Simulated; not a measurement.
The parent structure is HgS in the zinc blende structure (space group F-43m, No. 216).

```
HgS
1.0
    0.00000     2.93793     2.93793
    2.93793     0.00000     2.93793
    2.93793     2.93793     0.00000
Hg S
1 1
Direct
  0.00000   0.00000   0.00000
  0.25000   0.25000   0.25000
```

Cartesian axes are those of the cell as printed.

Level of theory: DFT with PBEsol, PAW potentials and a 420 eV plane-wave cutoff, spin-orbit coupling left out.

One thing is altered: tensor shear ε_xy = +1.14 % (engineering shear γ = 0.0228); the atoms relax in the strained cell.

Problem. How does this affect the energy relative to the base, valley order and largest internal atomic displacement?

Solution. The energy goes up by 1.0 meV/atom; the valley order (the lowest conduction-band minima on the path, energy above the VBM, named in the base's zone) amounts to Γ 0.02 eV; L along [1-1-1] 1.41 eV; the largest internal atomic displacement amounts to 0.018 Å.

At this level the unstrained crystal has no gap: its filled and empty bands touch at Γ, and the shear splits them there by 0.026 eV. The small Γ value is lower because the VBM of the strained crystal lies slightly off Γ; it is not an ordinary semiconductor gap. Spin-orbit coupling, missing from the scalar runs, can change this splitting and the order of the bands at Γ. Stability against distortions was not tested. All final runs are without spin polarisation.
